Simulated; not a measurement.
Start from ZnAu in the CsCl type structure (space group Pm-3m, No. 221; a = 3.187 Å; relaxed with 0.1 eV smearing). Axes: x, y, z lie along the cube axes.

Method: PBE, PAW, cutoff 420 eV, without spin-orbit coupling.

Perturbation: a pure shear with ε_xy = ε_yx = 0.0114, atoms relaxed at fixed cell.

Estimate the effect on the stress.

The stress (xx, yy, zz, yz, xz, xy; compression positive) is (0.1, 0.1, 0.1, 0.0, 0.0, -1.0) GPa.

Estimate the effect on the energy relative to the base.

The energy grows by 1.2 meV/atom.

The cells carry an imposed strain or load. Whether these cells are dynamically stable was not tested.
